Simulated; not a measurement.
Wall time of one geometry of pentacene (C22H14) on 8 threads on AMD EPYC 9R45. Gaussian bases, an otherwise idle machine; the density functionals use the program's default integral treatment, RI-MP2 the def2-universal-jkfit and cc-pVTZ-RIFIT fitting sets and a frozen core; small jobs can leave threads idle. Runs that failed, didn't converge or took under half a second are not listed.

```
level/basis         basis functions          asked for  time
------------------  ---------------  -----------------  ----
RI-MP2/cc-pVTZ                  856             energy  11 s
PBE/def2-TZVPD                  940  energy and forces  15 s
r2SCAN/def2-TZVPD               940  energy and forces  18 s
PBE0/def2-TZVPD                 940  energy and forces  25 s
wB97M-V/def2-TZVPD              940  energy and forces  40 s
```
